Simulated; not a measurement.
The reference is MoTe₂ in the 2H-MoS2 type structure (space group P6_3/mmc, No. 194; a = 3.4966 Å, c = 13.6958 Å; layered, stacked along the Cartesian z axis).

Method: PBE-D3(BJ) (PAW, without spin-orbit coupling).

Free-standing slabs (3 atom(s) a layer) normal to the stacking axis with 15 Å of vacuum; in-plane cell relaxed.

One change was made to it. Results:

```json
[
 {"quantity": "in-plane lattice parameter a", "base": "3.497 Å", "after": "3.504 Å"},
 {"quantity": "excess energy per area of both faces (slab less bulk energy over the cell's area: twice a surface energy)", "base": "–", "after": "0.60 J/m²"},
 {"quantity": "gap character", "base": "–", "after": "direct at K"}
]
```

Q: Which of these changes matches the shifts?
A) 1 layer
B) 3 layers
C) 2 layers

A: A, 1 layer. For comparison, the gap character in the other runs: 2 layers gives indirect, Γ → K–Γ (44 % along); 3 layers gives indirect, Γ → K–Γ (40 % along).

Slab and bulk use different k-meshes, which limits the precision of the excess energy. With Te present, leaving out spin-orbit coupling can change the band edges. Whether these cells are dynamically stable was not tested. The program warned that a D3 coordination switch lies within reach, so dispersion energies are less smooth here. k-point labels follow each cell's own Brillouin zone.
